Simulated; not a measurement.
## Worked sum: energy of configuration A over configuration B

Subject: the energy of configuration A over configuration B. The value is E(A) − E(B).

A: a layer of BN (P6₃/mmc), 33 atoms, hexagonal cell of 10.03 Å (87.1 Å²), symmetry P3m1 within 0.02 Å, 2.4 Å thick under 15 Å of vacuum, in-plane vectors held at the crystal's; planes from bottom to top: B16N16 | Co, its two faces unlike (dipole correction applied); added, foreign or displaced atoms, above the top plane: Co bound to 1 N at 2.34 Å; spin state with PBE: net moment 3.0 μB a cell.

B: a layer of BN (P6₃/mmc), 33 atoms, hexagonal cell of 10.03 Å (87.1 Å²), symmetry P3m1 within 0.02 Å, 1.9 Å thick under 15 Å of vacuum, in-plane vectors held at the crystal's; planes from bottom to top: B16N16 | Co, its two faces unlike (dipole correction applied); added, foreign or displaced atoms, above the top plane: Co over the centre of a BN ring, with 3 B at 2.41 Å and 3 N about as near; spin state with PBE: net moment 3.0 μB a cell.

Method: PAW, neutral cells at 0 K with nuclei at rest, on structures from PBE+D3(BJ). The program runs with its default PAW set. Other levels take these structures. The lattices are those relaxed with PBE+D3(BJ), so at other levels the solids can be strained, which adds to the spread. Larger cells are relaxed from a start prepared with the learned potential CHGNet, on a coarser mesh till forces fall under 0.03 eV/Å, which some starts already meet. No Hubbard U is applied. Spin states are those reached from the starting moments, not proven ground states. Cell A has symmetry P3m1 within 0.02 Å and got no random move, so less symmetric positions, which may lie lower, weren't tried. Cell B has symmetry P3m1 within 0.02 Å and got no random move, so less symmetric positions, which may lie lower, weren't tried.

Total energies of the cells in eV, at zero smearing width. They compare only within one column; the weights balance every element.

```
cell                       atoms  weight     r2SCAN+D4          RPBE
-------------------------  -----  ------  ------------  ------------
A: BN(0001) layer with Co     33      +1  -13833.80652  -13847.58863
B: BN(0001) layer with Co     33      −1  -13833.91753  -13847.63327
```

r2SCAN+D4: (-13833.80652) − (-13833.91753) = 0.111 eV.

RPBE: (-13847.58863) − (-13847.63327) = 0.045 eV.

What follows from the r2SCAN+D4 value: With equal degeneracies and no entropy terms, the ratio of A to B in equilibrium is exp(−ΔE/k_BT) with ΔE = 0.111 eV: 0.014 at 300 K and 0.28 at 1000 K.
